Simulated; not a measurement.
**By hand: formation energy of CdSiP2 (chalcopyrite, I-42d) from the elements**

Consider the formation energy of CdSiP2 (chalcopyrite, I-42d) from the elements. Reaction: 2 P (black phosphorus) + Si (diamond) + Cd (hcp) → CdSiP2 (chalcopyrite). Negative: the products are lower in energy. The value is per atom of the solid.

CdSiP2 (chalcopyrite, I-42d), 8 atoms in the primitive cell, which is the one computed; this is a structure built by hand that this text hasn't matched to a measured one. Conventional cell: a = b = 5.659 Å, c = 10.439 Å, α = β = γ = 90.00°.

Method: PAW, neutral cells at 0 K with nuclei at rest, on structures from PBE+D3(BJ). The program runs with its default PAW set. Other levels take these structures. The lattices are those relaxed with PBE+D3(BJ), so at other levels the solids can be strained, which adds to the spread.

Total energies of the cells in eV, at zero smearing width. They compare only within one column; the weights balance every element.

```
cell                   atoms  weight    PBE+D3(BJ)        PBEsol
---------------------  -----  ------  ------------  ------------
CdSiP2 (chalcopyrite)      8      +1  -20807.82873  -20572.95309
P (black phosphorus)       4      −1   -3024.16021   -2960.14376
Si (diamond)               2      −1   -1272.24291   -1242.98375
Cd (hcp)                   2      −1  -16509.77507  -16368.11817
```

PBE+D3(BJ): (-20807.82873) − (-3024.16021) − (-1272.24291) − (-16509.77507) = -1.651 eV; dividing by 8 atoms gives -0.21 eV/atom.

PBEsol: (-20572.95309) − (-2960.14376) − (-1242.98375) − (-16368.11817) = -1.707 eV; dividing by 8 atoms gives -0.21 eV/atom.

What follows from the PBE+D3(BJ) value: A formula unit of CdSiP2 has 4 atoms, so it forms with -0.2063 × 4 = -0.825 eV, or -79.6 kJ/mol at 96.485 kJ/mol per eV.
